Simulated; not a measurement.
Given:

End structure of OH on the 1x1 (10-10) surface of wurtzite GaN (cut with top plane Ga + N), one in a 2x1 cell, started at the site 'hollow Ga-Ga-N-N':

```xyz
34
Lattice="6.4370 0.0000 0.0000 0.0000 5.2431 0.0000 0.0000 0.0000 28.5000" Properties=species:S:1:pos:R:3 pbc="T T T"
Ga     1.6092     5.3905     9.8846
Ga     4.8277     5.3905     9.8846
N      1.6092     1.9573     9.6229
N      4.8277     1.9573     9.6229
Ga     0.0000     2.5832    10.4285
Ga     3.2185     2.5832    10.4285
N      0.0000     4.5528    10.5107
N      3.2185     4.5528    10.5107
Ga     0.0000     5.2433    12.4420
Ga     3.2185     5.2433    12.4420
N      0.0000     1.9626    12.3899
N      3.2185     1.9626    12.3899
Ga     1.6092     2.5945    13.2937
Ga     4.8277     2.5945    13.2937
N      1.6092     4.5739    13.3201
N      4.8277     4.5739    13.3201
Ga     1.6088     5.2253    15.1950
Ga     4.8272     5.2301    15.1952
N      1.6088     1.9552    15.1720
N      4.8268     1.9610    15.1792
Ga     0.0120     2.6078    16.0873
Ga     3.2050     2.6079    16.0886
N      0.0041     4.5794    16.0967
N      3.2133     4.5797    16.0972
Ga    -0.0589     5.2335    18.0187
Ga     3.2754     5.2338    18.0192
N      0.0065     1.9405    17.9706
N      3.2094     1.9410    17.9734
Ga     1.6062     2.5903    18.9395
Ga     4.8273     2.7424    18.6170
N      1.6084     4.4979    18.6297
N      4.8267     4.5630    18.8738
O      1.5865     1.9891    20.6612
H      1.6248     2.7130    21.3053
```

Slab: 34 atoms, 9.3 Å thick at the start under the adsorbate (thin: gaps and levels are the slab's own); k 3x4x1, smearing 0.01 eV, dipole-corrected; single point; no symmetry held, on the structure that PBE left; spin-polarised, ending with about 1.0 μB a cell; orders that need a larger cell were not tried, no spin-orbit, no U, no dispersion correction. The program's check for a lower electronic state was not made. At the end it is bonded to Ga. In PBE it is, or lies within 0.03 eV of, the lowest of the starts that converged; the order may differ at this level.

A negative adsorption energy means that the adsorbate is more stable on the surface than in its reference.

Question: Predict the adsorption energy against H2O(g) − ½ H2(g) at the same level from r2SCAN, at the PBE geometry and the start's symmetry run with an electronic-structure code.

Answer: 0.10 eV

Question: What is the computed change of the step from the bottom to the top vacuum level, against the clean slab (r2SCAN, at the PBE geometry and the start's symmetry)?

Answer: 0.34 eV
